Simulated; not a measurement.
SiH4 on monolayer 1H MoS2, one in a 3x3 cell, energies for each (79.0 Å²). Energies are against SiH4(g), without zero-point or thermal terms; each row is named by its start.

Host crystal: monolayer 1H MoS2, with a band gap (PBE, scalar-relativistic without spin-orbit coupling).

All values below come from PBE with D3(BJ) dispersion (plane waves to 420 eV, PAW).

Model: 32-atom slab, 2x2x1 mesh, Fermi-Dirac 0.01 eV, dipole correction, 1 atoms held, the rest relaxed; each run with such symmetry as its start has; no spin, no spin-orbit, no U.

A negative adsorption energy means that the adsorbate is more stable on the surface than in its reference. Starts that drift may end in the same place. Heights count from the host atoms within 0.3 Å of the top one.

| starting site | E_ads (eV) | height (Å) | nearest host atom (Å) | bonded to | change of the vacuum step (eV) | lateral drift (Å) |
|---|---|---|---|---|---|---|
| top S | -0.25 | 3.35 | S 3.36 | none within bonding distance | 0.02 | 0.0 |
| over Mo at depth 1.6 Å | -0.23 | 3.40 | S 3.87 | none within bonding distance | -0.03 | 0.0 |
| hollow S-S-S | -0.25 | 3.36 | S 3.83 | none within bonding distance | -0.03 | 0.0 |
| bridge S-S (span 3.2 Å) | -0.25 | 3.34 | S 3.45 | none within bonding distance | 0.00 | 0.7 |
